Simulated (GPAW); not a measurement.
Troubleshooting GPAW: a failed run on Rh (Fm-3m, 1 atom in the cell). The aim is a self-consistent single point with DFT PBE, plane waves, GPAW PAW datasets PBE (gpaw-data 1.0.1).

Input as run:

```python
from ase import Atoms
from ase.units import GPa
from gpaw import GPAW

atoms = Atoms(['Rh'],
              cell=[[0.000000, 1.874440, 1.874440],
                    [1.874440, 0.000000, 1.874440],
                    [1.874440, 1.874440, 0.000000]],
              positions=[[0.000000, 0.000000, 0.000000]],
              pbc=True)

calc = GPAW(mode={'name': 'pw', 'ecut': 60},
            xc='PBE',
            kpts=(15, 15, 15),
            occupations={'name': 'methfessel-paxton', 'width': 0.1, 'order': 1},
            nbands=-5,
            convergence={'forces': 0.001},
            symmetry={'symmorphic': False, 'tolerance': 0.0005},
            maxiter=150,
            txt='-')

atoms.calc = calc

energy = atoms.get_potential_energy()
print('Energy (eV):', round(energy, 6))
forces = atoms.get_forces()
print('Forces (eV/Ang):')
print(forces.round(5))
stress = atoms.get_stress()
print('Stress (GPa, Voigt):', (stress / GPa).round(4))
```

Log, with long lists cut:

```
Input parameters:
  convergence: {forces: 0.001}
  kpts: [15 15 15]
  maxiter: 150
  mode: {ecut: 60,
         name: pw}
  nbands: -5
  occupations: {name: methfessel-paxton,
                order: 1,
                width: 0.1}
  symmetry: {symmorphic: False,
             tolerance: 0.0005}
  xc: PBE

species:
  Rh:
    name: Rhodium
    Z: 45.0
   [... lines left out ...]
   [... 7 lines left out ...]
          ...
 119:     0.46666667    0.46666667    0.46666667          8/3375

Wave functions: Plane wave expansion
  Cutoff energy: 60.000 eV
  Number of coefficients (min, max): 12, 18
  Pulay-stress correction: 0.000000 eV/Ang^3 (de/decut=0.000000)

Occupation numbers: Methfessel-Paxton:
  width: 0.1000  # eV
  order: 1

Eigensolver

Densities:
  Coarse grid: 5*5*5 grid
  Fine grid: 10*10*10 grid
  Total Charge: 0.000000

Density mixing:
  Method: separate
  Backend: pulay
  Linear mixing parameter: 0.05
  old densities: 5
  Damping of long wavelength oscillations: 50

Hamiltonian:
  XC and Coulomb potentials evaluated on a 10*10*10 grid
  External potential:
    NoExternalPotential

XC parameters: PBE with 2 nearest neighbor stencil

Number of atoms: 1
Number of atomic orbitals: 12
Number of bands in calculation: 12
Number of valence electrons: 15
Bands to converge: occupied

Density initialized from atomic densities
  12 bands from LCAO basis set

Atomic positions and initial magnetic moments

Positions:
   0 Rh     0.000000    0.000000    0.000000    ( 0.0000,  0.0000,  0.0000)

Unit cell:
           periodic     x           y           z      points  spacing
  1. axis:    yes    0.000000    1.874440    1.874440     5     0.4329
  2. axis:    yes    1.874440    0.000000    1.874440     5     0.4329
  3. axis:    yes    1.874440    1.874440    0.000000     5     0.4329

  Lengths:   2.650858   2.650858   2.650858
  Angles:   60.000000  60.000000  60.000000

Effective grid spacing dv^(1/3) = 0.4723

Traceback (most recent call last):
   [... frames left out ...]
numpy.linalg.LinAlgError: The leading minor of order 17 of B is not positive definite. The factorization of B could not be completed and no eigenvalues or eigenvectors were computed.

The above exception was the direct cause of the following exception:

Traceback (most recent call last):
   [... frames left out ...]
ValueError: Too few plane waves or grid points
```

Problem. From the messages shown, name the fault and mend the input.

Solution. The fault is a plane-wave cutoff that is far too low: 60 eV leaves only 12 to 18 plane waves per k-point for 12 bands; here the program stops on it instead of giving results. To fix it, raise `ecut` (in eV) to a value that suits the PAW dataset. The program stopped with an error.

An input that runs soundly differs in these lines (not the only fix; some lines may just follow from the change or write a value another way):
```diff
-calc = GPAW(mode={'name': 'pw', 'ecut': 60},
+calc = GPAW(mode={'name': 'pw', 'ecut': 600},
```

With that input, the run converged in 14 iterations: free energy E − TS (from the program's reference atoms) -7.2562 eV; Fermi level (on the code's own zero) 12.66 eV; pressure 21.63 GPa (DFT PBE, plane waves, GPAW PAW datasets PBE (gpaw-data 1.0.1)).

On the sound input: the starting cell comes from a database of computed structures (which also holds hypothetical and non-ambient phases and stackings), without a prior relaxation at this level. Its lattice was rescaled by a random factor within 2.5 % of one. Spin polarisation is off. With a pressure of about 22 GPa the cell is away from its equilibrium volume at this level.
